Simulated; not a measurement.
**PbTiO3/NaNbO3 cubic perovskite (001) superlattice Na3Nb4Pb5Ti4O24 on SrTiO3, with like interfaces (PbTiO3 and NaNbO3 held in this type, which need not be the stable form; untilted and non-polar, as the cell's symmetry holds it, where a distortion can lie lower)**

A (001) superlattice of 4 unit cells of PbTiO3 and 4 of NaNbO3 (both in the cubic perovskite type), in-plane lattice that of SrTiO3; the first cation plane of NaNbO3 is replaced by that of PbTiO3, so both interfaces are alike; the cell holds Pb5O24Ti4Nb4Na3 (PbTiO3 and NaNbO3 held in this type, which need not be the stable form; untilted and non-polar, as the cell's symmetry holds it, where a distortion can lie lower).

All values below come from PBE (plane waves to 420 eV, PAW). Spin–orbit coupling is left out; the runs are not spin-polarised; with elements this heavy it can move edges by tenths of an eV. Its k-point mesh 9×9×1, Fermi–Dirac width 0.05 eV.

- period = 32.20 Å
- in-plane lattice vector = 3.936 Å
- strain of bulk PbTiO3 held on this lattice, in plane and along the normal = -0.76 %, then +0.65 %
- strain of bulk NaNbO3 held on this lattice, in plane and along the normal = -1.00 %, then +0.36 %
- PBE gap of the superlattice by band count = none: with Pb²⁺ in place of Na⁺ in one plane, the cell has one electron more than filled bands hold, so this non-spin-polarised run is metallic by electron count, which doesn't show that either material lacks a gap…
- band offsets = not given, since the middle of a layer isn't like its bulk (the averaged potential bends, or planes rumple or pair)

```xyz
40
Lattice="3.9365 0.0000 0.0000 0.0000 3.9365 0.0000 0.0000 0.0000 32.1953" Properties=species:S:1:pos:R:3 pbc="T T T"
Pb     0.0000     0.0000     0.1025
O      1.9682     1.9682    -0.0262
Ti     1.9682     1.9682     1.9988
O      1.9682     0.0000     1.9653
O      0.0000     1.9682     1.9653
Pb     0.0000     0.0000     4.0384
O      1.9682     1.9682     3.9789
Ti     1.9682     1.9682     5.9951
O      1.9682     0.0000     5.9810
O      0.0000     1.9682     5.9810
Pb     0.0000     0.0000     7.9893
O      1.9682     1.9682     7.9893
Ti     1.9682     1.9682     9.9834
O      1.9682     0.0000     9.9976
O      0.0000     1.9682     9.9976
Pb     0.0000     0.0000    11.9401
O      1.9682     1.9682    11.9996
Ti     1.9682     1.9682    13.9798
O      1.9682     0.0000    14.0132
O      0.0000     1.9682    14.0132
Pb     0.0000     0.0000    15.8761
O      1.9682     1.9682    16.0047
Nb     1.9682     1.9682    18.1204
O      1.9682     0.0000    18.0360
O      0.0000     1.9682    18.0360
Na     0.0000     0.0000    20.1889
O      1.9682     1.9682    20.0505
Nb     1.9682     1.9682    22.1046
O      1.9682     0.0000    22.0654
O      0.0000     1.9682    22.0654
Na     0.0000     0.0000    24.0869
O      1.9682     1.9682    24.0869
Nb     1.9682     1.9682    26.0692
O      1.9682     0.0000    26.1084
O      0.0000     1.9682    26.1084
Na     0.0000     0.0000    27.9849
O      1.9682     1.9682    28.1233
Nb     1.9682     1.9682    30.0535
O      1.9682     0.0000    30.1378
O      0.0000     1.9682    30.1378
```
